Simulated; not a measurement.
Structures of equal composition on the (100) surface of rock-salt TiC: V on all Ti sites of the second plane; V on all Ti sites of the top plane. The slabs share one bottom face, and each structure is named by its start. These are constructed structures in small cells; real faces may alloy, dewet or reconstruct in larger ones, and not all known structures of the face are among them. Slabs of about 13 Å with all that they carry, Fermi-Dirac smearing of 0.1 eV. Bottom of the slabs: a bare face, its two planes held. Relaxed from the named starts with such symmetry as they have, on meshes of like density; energies extrapolated to zero smearing; no spin-orbit coupling, no U. Spin-polarised runs, if any, are marked in brackets, and their order is one that fits the cell; the others ran without spin.

Host crystal: rock-salt TiC, a metal or without a clear band gap (PBE).

The numbers are results of PBE (plane waves to 420 eV, PAW), not measurements.

Order them by energy per 1x1 cell (lowest first) at the level PBE.

V on all Ti sites of the top plane (0.000 eV [spin start, no net moment]), V on all Ti sites of the second plane (0.082 eV [spin start, no net moment])
